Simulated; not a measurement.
## P₃N₅ (C2/c, No. 15; structure not from a measured cell): properties by level of theory

Reference values: band gap 5.87 ± 0.2 eV (measured, temperature not stated, no zero-point or thermal correction, soft X-ray emission and absorption; as tabulated in Tolhurst et al. (2016), doi:10.1002/chem.201601149).

```json
[
 {"level (code)": "LDA", "volume per atom (Å³/atom)": "12.18", "band gap (eV)": "3.48"},
 {"level (code)": "PBEsol", "volume per atom (Å³/atom)": "12.42", "band gap (eV)": "3.53"},
 {"level (code)": "r²SCAN", "volume per atom (Å³/atom)": "12.32", "band gap (eV)": "4.10"}
]
```

Computed values are for a static lattice.  Band gaps are at the PBEsol cell; volumes are from each level's own relaxation. Cutoffs differ between the levels. The program's density-functional and Hartree–Fock values are scalar-relativistic unless marked +SOC, with PAW data made under PBE.

Caveats: the relaxation could not lower the start's symmetry, so the cell can be a saddle point above a distorted one (LDA, PBEsol, r²SCAN). The program's density-functional and Hartree–Fock values are scalar-relativistic unless marked +SOC, with PAW data made under PBE.

Static lattice: no zero-point or thermal effects.

The program is a first-principles code.
